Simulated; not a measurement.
## Response to strain in Be

Take Be in the hcp (Mg type) structure (space group P6_3/mmc, No. 194; a = 2.263 Å, c = 3.566 Å; relaxed with 0.1 eV smearing) as the base. Axes: x lies along a and z along c of the hexagonal cell.

Strains are applied to the cell and any free atomic positions relax.

Calculations: DFT with PBE, PAW potentials and a 420 eV plane-wave cutoff, no spin-orbit coupling.

Notes on the quantities. pressure: mean of the normal stresses, compression positive; energy relative to the base: free energy F.

```csv
variant,pressure,energy relative to the base,volume per atom
base,0.0 GPa,0 meV/atom,7.91 Å³
uniaxial strain ε_xx = −3.00 %,3.9 GPa,+7.7 meV/atom,7.67 Å³
uniaxial strain ε_xx = −2.50 %,(withheld),(withheld),7.71 Å³
uniaxial strain ε_xx = −1.50 %,1.8 GPa,+1.9 meV/atom,7.79 Å³
uniaxial strain ε_xx = −1.00 %,(withheld),+0.8 meV/atom,7.83 Å³
uniaxial strain ε_xx = +0.50 %,-0.6 GPa,+0.2 meV/atom,7.95 Å³
uniaxial strain ε_xx = +1.00 %,-1.1 GPa,+0.8 meV/atom,7.99 Å³
uniaxial strain ε_xx = +1.50 %,-1.7 GPa,+1.7 meV/atom,8.03 Å³
uniaxial strain ε_xx = +2.50 %,-2.7 GPa,+4.4 meV/atom,8.10 Å³
uniaxial strain ε_xx = +3.00 %,-3.3 GPa,(withheld),8.14 Å³
```

Problem. Some entries are withheld; estimate them.

Solution. 
- uniaxial strain ε_xx = −2.50 %, pressure: 3.2 GPa
- uniaxial strain ε_xx = −2.50 %, energy relative to the base: +5.3 meV/atom
- uniaxial strain ε_xx = −1.00 %, pressure: 1.2 GPa
- uniaxial strain ε_xx = +3.00 %, energy relative to the base: +6.3 meV/atom

Whether these cells are dynamically stable was not tested.
